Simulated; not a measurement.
PBE against PBEsol: Ge2Sb2Te5, pressure 30 GPa

Start from Ge2Sb2Te5 (space group P-3m1, No. 164; a = 4.294 Å, c = 17.636 Å).

(Cell as relaxed with PBE.)

Levels (PAW, earlier PAW set): PBE (420 eV, without spin-orbit coupling); PBEsol (420 eV, no SOC).

Each level relaxes its own structure.

```json
[
 {"base": "volume per atom", "PBE": "31.28 Å³", "PBEsol": "28.96 Å³"},
 {"base": "lattice parameter a", "PBE": "8.114 bohr", "PBEsol": "7.981 bohr"},
 {"base": "band gap", "PBE": "0.53 eV", "PBEsol": "0.14 eV"}
]
```

Now apply this change: a hydrostatic pressure of 30 GPa.

```csv
quantity,PBE,PBEsol
volume per atom,21.40 Å³,…
c/a ratio,4.590,…
```

The two relaxations end in clearly different cell shapes, so their c/a ratios differ by more than the usual offset of the functionals. Given the PBE results, estimate those of PBEsol.


- volume per atom, PBEsol: 20.39 Å³
- c/a ratio, PBEsol: 5.145

PBE's volume per atom lies 1.01 Å³ above PBEsol's (4.9 %); PBE's c/a ratio lies 0.555 below PBEsol's. The two levels end in clearly different cell shapes, which may drive these differences; whether each level also has a minimum at the other's shape, perhaps a lower one, was not tested. Neither level is exact; PBEsol is the comparison here, not a measurement.

The mesh was chosen for an insulator and is coarse for the gapless case. At 30 GPa PBEsol's axis ratio lies over 15 % from its base's, so its cell there is far from its starting form; PBE's changes less. Spin-orbit coupling, missing from the scalar runs, can matter with Sb and Te. Load acts through the strain it causes; cell and atoms are relaxed under it. Whether these cells are dynamically stable was not tested. No other phases were tried under pressure. All final runs are without spin polarisation. A zero or small gap of Ge2Sb2Te5 can be the functional's error rather than a property of the material.
